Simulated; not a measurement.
NaYS₂ (R-3m, No. 166, 4 atoms in the cell; start mp-10226) was calculated with PBEsol (plane waves, PAW).

Numerical settings: plane-wave cutoff 500 eV, 12×12×12 k mesh, Fermi–Dirac smearing 0.05 eV, scalar-relativistic PAW data made under PBE.

Cell (relaxed at this level):

Space group R-3m, hexagonal axes (No. 166); a = b = 3.936 Å, c = 19.754 Å, α = β = 90.00°, γ = 120.00°

```
atom  site  symmetry       x       y       z
----  ----  --------  ------  ------  ------
Na      3a       -3m  0.0000  0.0000  0.0000
Y       3b       -3m  0.0000  0.0000  0.5000
S       6c        3m  0.0000  0.0000  0.2426
```
(The calculation used a cell of 4 atoms; values per cell refer to that cell.)

Question: Predict the band gap.

Answer: 
- band gap = 2.14 eV (on the SCF k mesh)

Note: the relaxation could not lower the start's symmetry, so the cell can be a saddle point above a distorted one.

Spin–orbit coupling is not included.

Computed values are for the static lattice.

The result took around 100 core-seconds (rough).

A start named mp-… is a Materials Project structure, which need not be a measured phase.
